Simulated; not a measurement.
A 84-atom cell of O on the N site in beta Si3N4, charge −1, off equilibrium (a step of a relaxation). Method: PBE, PAW (plane waves to 420 eV). 2×2×2 shifted k-points, no spin polarisation. The relaxation began from the geometry relaxed at the charge before, with small random moves.

```
84
Lattice="7.664 0.000 0.000 0.000 13.274 0.000 0.000 0.000 8.780" Properties=species:S:1:pos:R:3 pbc="T T T"
Si     0.229     2.664     0.960
Si     1.408     5.469     0.746
Si     1.590     8.164     2.206
Si     2.237    11.695     0.694
Si     2.694     1.110     2.065
Si     3.641     3.925     2.193
Si     4.038     9.303     0.739
Si     5.205    12.101     0.733
Si     5.544     1.519     2.239
Si     6.090     5.086     0.751
Si     6.260     7.796     2.203
Si     7.437    10.576     2.188
N      0.032     4.421     0.767
N     -0.013     8.850     2.202
O      1.737     2.317     1.580
N      1.373    11.277     2.166
N      1.415     6.439     2.212
N      2.520     0.117     0.650
N      2.433     8.616     0.738
N      2.876     4.539     0.736
N      3.991     2.216     2.227
N      3.837    11.018     0.736
N      4.843     8.819     2.206
N      5.226     4.671     2.215
N      5.247    13.050     2.205
N      6.239     6.838     0.742
N      6.318     1.906     0.741
N      6.623    11.073     0.726
Si     0.043     2.726     3.523
Si     1.371     5.468     3.673
Si     1.595     8.162     5.132
Si     2.203    11.773     3.622
Si     2.333     1.203     5.066
Si     3.579     3.940     5.127
Si     4.026     9.339     3.666
Si     5.204    12.109     3.670
Si     5.335     1.518     5.184
Si     6.033     5.136     3.686
Si     6.256     7.811     5.137
Si     7.440    10.583     5.115
N     -0.043     4.492     3.744
N     -0.008     8.854     5.131
N      0.934     2.209     5.053
N      1.363    11.315     5.091
N      1.431     6.433     5.138
N      2.373     0.245     3.568
N      2.433     8.628     3.669
N      2.784     4.432     3.646
N      3.746     2.212     5.146
N      3.805    11.069     3.655
N      4.843     8.844     5.134
N      5.170     4.669     5.135
N      5.204    13.046     5.141
N      6.206     6.874     3.675
N      6.183     1.950     3.773
N      6.620    11.079     3.655
Si     0.170     2.665     6.573
Si     1.368     5.459     6.599
Si     1.587     8.158     8.055
Si     2.204    11.772     6.561
Si     2.372     1.196     8.027
Si     3.623     3.947     8.062
Si     4.023     9.335     6.598
Si     5.197    12.100     6.596
Si     5.421     1.523     8.076
Si     6.050     5.088     6.591
Si     6.264     7.783     8.056
Si     7.434    10.571     8.041
N     -0.018     4.418     6.595
N     -0.015     8.844     8.053
N      0.940     2.161     8.032
N      1.367    11.273     8.020
N      1.399     6.431     8.057
N      2.363     0.226     6.537
N      2.432     8.623     6.596
N      2.797     4.459     6.602
N      3.811     2.212     8.075
N      3.801    11.059     6.597
N      4.846     8.808     8.052
N      5.232     4.641     8.064
N      5.245    13.049     8.052
N      6.231     6.840     6.588
N      6.209     1.993     6.603
N      6.617    11.073     6.579
```

Problem. Which atoms (counted from 1) feel the largest forces, and how much energy is released by the end of this relaxation?

Solution. 
```
atom     Fx     Fy     Fz  size (eV/Å)
----  -----  -----  -----  -----------
O15   -0.21   0.04  -0.04         0.22
Si1    0.14   0.04  -0.09         0.17
Si9   -0.15  -0.06   0.04         0.16
Si29   0.11   0.02   0.10         0.15
Si6   -0.12  -0.05  -0.02         0.13
```
Relaxation lowers the energy by 0.006 eV.
